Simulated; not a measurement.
Partial pair distribution functions of a relaxed model of amorphous In$_{6}$Ga$_{6}$Zn$_{14}$O$_{32}$, broadened by 0.06 Å; density 5.59 g/cm³. Method: PBE, scalar-relativistic without spin-orbit coupling (plane waves to 420 eV, PAW).

Preparation: random packing, a CHGNet melt and quench, and a DFT relaxation. O atoms were pushed apart under 1.9 Å during the dynamics, to hinder bonds among them. The hot cell started wider than the set density and was brought back towards it in steps. It is the lowest in DFT energy of 2 quenches. It is a model cell: composition and starting density were chosen by hand, and all elements were melted together. No dispersion term was used. A short ab initio anneal came between quench and relaxation. Its density started from a set value of 5.80 and ended at 5.59 g/cm³. The simulated quench (nominally 170 K/ps over its main leg) is rapid and tends to freeze in more defects than a deposited or slowly cooled glass has. Values belong to this one cell and scatter from quench to quench. The volume was free in the relaxation, at fixed shape. Stress components on the final sampling reach 2.9 GPa.

| r (Å) | g Zn-O | g In-O | g Zn-Zn | g O-O |
|---|---|---|---|---|
| 1.70 | 0.01 | 0.00 | 0.00 | 0.00 |
| 1.80 | 0.41 | 0.00 | 0.00 | 0.00 |
| 1.90 | 3.86 | 0.04 | 0.00 | 0.00 |
| 2.00 | 7.29 | 1.52 | 0.00 | 0.00 |
| 2.10 | 4.24 | 7.23 | 0.00 | 0.00 |
| 2.20 | 1.94 | 7.31 | 0.00 | 0.00 |
| 2.30 | 0.91 | 3.32 | 0.00 | 0.00 |
| 2.40 | 0.34 | 1.23 | 0.00 | 0.00 |
| 2.50 | 0.32 | 0.29 | 0.00 | 0.04 |
| 2.60 | 0.04 | 0.26 | 0.00 | 0.61 |
| 2.70 | 0.11 | 0.17 | 0.01 | 1.51 |
| 2.80 | 0.28 | 0.11 | 0.42 | 2.03 |
| 2.90 | 0.30 | 0.24 | 1.65 | 1.92 |
| 3.00 | 0.21 | 0.04 | 2.13 | 2.46 |
| 3.10 | 0.26 | 0.00 | 3.03 | 2.12 |
| 3.20 | 0.32 | 0.00 | 2.94 | 2.71 |
| 3.30 | 0.39 | 0.00 | 1.85 | 2.06 |
| 3.40 | 0.86 | 0.01 | 2.32 | 1.31 |
| 3.50 | 1.26 | 0.23 | 1.43 | 1.13 |
| 3.60 | 0.83 | 0.70 | 1.70 | 0.87 |
| 3.70 | 1.01 | 0.79 | 1.01 | 0.77 |
| 3.80 | 1.13 | 0.77 | 0.87 | 0.79 |
| 3.90 | 1.15 | 1.01 | 0.93 | 0.91 |
| 4.00 | 1.17 | 1.19 | 0.32 | 0.97 |
| 4.10 | 1.27 | 1.38 | 0.60 | 0.66 |
| 4.20 | 1.35 | 1.93 | 0.73 | 0.69 |
| 4.30 | 1.28 | 2.05 | 0.72 | 0.59 |
| 4.40 | 1.27 | 1.68 | 0.43 | 0.46 |
| 4.50 | 1.63 | 1.70 | 0.26 | 0.53 |

Within 2.60 Å each Zn has 4.36 O neighbours on average.
